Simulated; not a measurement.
A computed series for CdTe: alloy series

The parent structure is CdTe in the zinc blende structure (space group F-43m, No. 216; a = 6.6180 Å).

The other end (x = 1) is CdI in the zinc blende structure (space group F-43m, No. 216; a hypothetical phase, not in the database extracts checked): 49.19 Å³/atom, gap zero; this end may not be an ambient phase.

I replaces a fraction x of Te; each row is one arrangement (x, atoms in the cell, starting space group or random), fully relaxed.

Computed with PBE, no SOC.

Notes on the quantities. mixing energy: to 0.01 eV only: unlike meshes or grids; against an end that may be hypothetical; deviation of the volume from the linear: Vegard-type) interpolation.

```json
[
 {"variant": "base", "band gap": "0.59 eV", "mixing energy": "–", "density": "5.50 g/cm³", "deviation of the volume from the linear": "–"},
 {"variant": "x(I) = 0.25, 8 atoms, I-42m", "band gap": "zero", "mixing energy": "?", "density": "5.07 g/cm³", "deviation of the volume from the linear": "-0.5 %"},
 {"variant": "x(I) = 0.5, 8 atoms, P-4m2", "band gap": "0.31 eV", "mixing energy": "?", "density": "4.21 g/cm³", "deviation of the volume from the linear": "+10.7 %"},
 {"variant": "x(I) = 0.5, 8 atoms, Pmn2_1", "band gap": "zero", "mixing energy": "+0.03 eV/atom", "density": "4.78 g/cm³", "deviation of the volume from the linear": "-2.4 %"},
 {"variant": "x(I) = 0.667, 6 atoms, I-4m2", "band gap": "0.52 eV", "mixing energy": "?", "density": "3.91 g/cm³", "deviation of the volume from the linear": "+13.3 %"},
 {"variant": "x(I) = 0.667, 6 atoms, P3m1", "band gap": "zero", "mixing energy": "-0.05 eV/atom", "density": "4.37 g/cm³", "deviation of the volume from the linear": "+1.5 %"},
 {"variant": "x(I) = 0.75, 8 atoms, P-43m", "band gap": "zero", "mixing energy": "+0.03 eV/atom", "density": "4.34 g/cm³", "deviation of the volume from the linear": "-0.4 %"}
]
```

**Question.** What belongs in the blanks?

**Answer.** 
- x(I) = 0.25, 8 atoms, I-42m, mixing energy: +0.02 eV/atom
- x(I) = 0.5, 8 atoms, P-4m2, mixing energy: -0.11 eV/atom
- x(I) = 0.667, 6 atoms, I-4m2, mixing energy: -0.14 eV/atom

These are small ordered cells, not random alloys; other orderings at the same x differ. With I and Te present, leaving out spin-orbit coupling can change the band edges. Stability against distortions was not tested. The final runs are not spin-polarised. An odd electron count without spin: Cd4Te3I, CdI and Cd4TeI3. Under x(I) = 0.5, 8 atoms, P-4m2, x(I) = 0.667, 6 atoms, I-4m2 and x(I) = 0.667, 6 atoms, P3m1 the cell changed shape so far that it is another structure.
